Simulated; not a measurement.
The reference is GaAs in the zinc blende structure (space group F-43m, No. 216; a = 5.6667 Å).

Structures relaxed with the program, r2SCAN, PAW, cutoff 500 eV, no spin-orbit coupling.

Base:

Simulated powder pattern, Cu Kα, λ = 1.54184 Å (kinematic, ideal powder, no thermal factors, no anomalous dispersion; the 14 strongest lines at most, above 2 %, up to 2θ = 90°):

| 2θ (°) | I/Imax (%) | hkl |
|---|---|---|
| 27.26 | 100 | (111) |
| 45.26 | 74 | (220) |
| 53.64 | 45 | (311) |
| 65.94 | 12 | (400) |
| 72.74 | 18 | (331) |
| 83.59 | 24 | (422) |
| 89.97 | 14 | (333) |

Now apply this change: a fraction x = 0.667 of the Ga sites is given to Co, ordered in a cell of 6 atoms (starting symmetry P3m1) and fully relaxed.

Starting cell:

```
CELL_PARAMETERS angstrom
     -2.68717     0.00000    -2.68717
      2.68717    -2.68717     0.00000
     -5.37434    -5.37434     5.37434
ATOMIC_POSITIONS crystal
  As 0.00000 0.00000 0.75000
  As 0.33333 0.66667 0.41667
  As 0.66667 0.33333 0.08333
  Co 0.00000 0.00000 0.00000
  Ga 0.33333 0.66667 0.66667
  Co 0.66667 0.33333 0.33333
```

After the change:

Simulated powder pattern, Cu Kα, λ = 1.54184 Å (kinematic, ideal powder, no thermal factors, no anomalous dispersion; the 14 strongest lines at most, above 2 %, up to 2θ = 90°):

```
2θ (°)  I/Imax (%)    hkl
------  ----------  -----
28.59          100  (101)
29.22           33  (003)
40.09          4.0  (103)
47.41           50  (110)
48.24           44  (104)
56.30           14  (021)
56.67           30  (113)
57.40           11  (015)
69.96           14  (024)
76.61           11  (211)
77.56          4.4  (205)
78.50          5.8  (107)
88.27          8.0  (300)
88.88           15  (214)
```

The indices refer to each structure's own conventional cell; one index is shown for lines that coincide. The space group is now P3m1 (No. 156).

Other magnetic orders, which the real material may have, were not ruled out. Each cell is one ordered arrangement of few atoms, which overstates ordering effects compared with a random alloy. No phonon test of stability was made.
